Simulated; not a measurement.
# Ba: Ba → Y

The parent structure is Ba in the bcc (W type) structure (space group Im-3m, No. 229; a = 4.8826 Å).

Perturbation: every Ba is replaced by Y, then cell and atoms are relaxed.

Method: PBEsol, PAW, 420 eV (no spin-orbit coupling). Γ-centred 16×16×16 mesh, Fermi–Dirac width 0.05 eV, for the changed cell.

The volume per atom drops by 26.82 Å³, from 58.20 Å³ to 31.38 Å³ and the lattice parameter a falls by 0.909 Å (4.883 Å → 3.974 Å). The space group is still Im-3m (No. 229) and the band gap stays zero.

Stability against distortions was not tested. Yttrium is hcp at room temperature; the bcc structure relaxed here is its high-temperature form. The final runs are not spin-polarised.
